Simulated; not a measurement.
A structure of PtS2 on HfS2 (HfS2 octahedral (1T); PtS2 octahedral (1T); with S of the lower layer towards S of the upper; layers strained to one cell) off equilibrium:

```xyz
6
Lattice="3.6177 0.0000 0.0000 -1.8089 3.1330 0.0000 0.0000 0.0000 26.4600" Properties=species:S:1:pos:R:3 pbc="T T T"
S      1.8089     1.0443     9.0000
Hf     0.0000     0.0000    10.4500
S      0.0000     2.0887    11.9000
S      0.0000     2.0887    15.0000
Pt     1.8089     1.0443    16.2300
S      0.0000     0.0000    17.4600
```

Level of theory: PBE (plane waves to 420 eV, PAW). Spin–orbit coupling is left out. Its k-point mesh 9×9×1, Fermi–Dirac width 0.01 eV. A dipole correction is on.

Problem. What forces act on the atoms (eV/Å, in the order given)?

Solution. 
```json
[
 {"atom": "S1", "Fx": "0.000", "Fy": "0.000", "Fz": "-0.151"},
 {"atom": "Hf2", "Fx": "0.000", "Fy": "0.000", "Fz": "-0.056"},
 {"atom": "S3", "Fx": "0.000", "Fy": "0.000", "Fz": "-0.220"},
 {"atom": "S4", "Fx": "0.000", "Fy": "0.000", "Fz": "0.651"},
 {"atom": "Pt5", "Fx": "0.000", "Fy": "0.000", "Fz": "0.057"},
 {"atom": "S6", "Fx": "0.000", "Fy": "0.000", "Fz": "-0.282"}
]
```
